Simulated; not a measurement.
# Formation energies carbides, borides, silicides and germanides: r2SCAN from PBE

Each is the energy of the compound less that of its elements in their usual solids (graphite, black P, α-B, solid Br, I and Hg) or diatomic gases, per atom. Values in eV/atom. Rows that turn metallic or change their spin order or moment between the two levels are left out.

Plane-wave PAW calculations with the program, its PAW set soft_1, cutoff 420 eV, 500 eV for r2SCAN. The structures are at rest with PBE; other levels are single points on them. Neutral cells; Fermi-Dirac smearing of at most 0.10 eV in the solids, energies taken to zero width. The lattices are those relaxed with PBE, so at other levels the solids can be strained, which adds to the spread. A dispersion term (D3(BJ), or D4 for r2SCAN) was computed beside these levels and is taken off wherever the name lacks it. Nuclei at rest; no vibrational terms. Spin-orbit coupling is left out. † marks rows with a model cell or a structure that isn't matched here to a measured phase.

| system | spin state with PBE | PBE | r2SCAN |
|---|---|---|---|
| 1. NbSi2 (P6₂22) | solids without spin | -0.56 | -0.53 |
| 2. WSi2 (I4/mmm) | solids without spin | -0.34 | [?] |
| 3. WSi12 (P6/mmm) † | solids without spin | 0.37 | 0.46 |
| 4. ZrSi2 (Cmcm) | solids without spin | -0.66 | -0.66 |
| 5. SiGe (R-3m) † | solids without spin | 0.02 | 0.01 |
| 6. MoSi2 (I4/mmm) | solids without spin | -0.49 | -0.47 |

Fit a straight line of the r2SCAN value against the PBE value to the complete rows and predict the withheld entry.

With x = the PBE value and y = the r2SCAN value, the five complete rows give Σx = -1.32, Σy = -1.19, Σx² = 1.1266, Σxy = 1.1331. The slope is b = (nΣxy − ΣxΣy)/(nΣx² − (Σx)²) = 1.052 and the intercept a = (Σy − bΣx)/n = 0.040 eV/atom. The fitted rows themselves scatter about the line by 0.03 eV/atom (root mean square; median size 0.02), most for row 5 (-0.05). For row 2, x = -0.34 gives y = 0.040 + (1.052) × (-0.34) = -0.32 eV/atom. The run itself gives -0.31 eV/atom, so the line misses by 0.01 eV/atom.
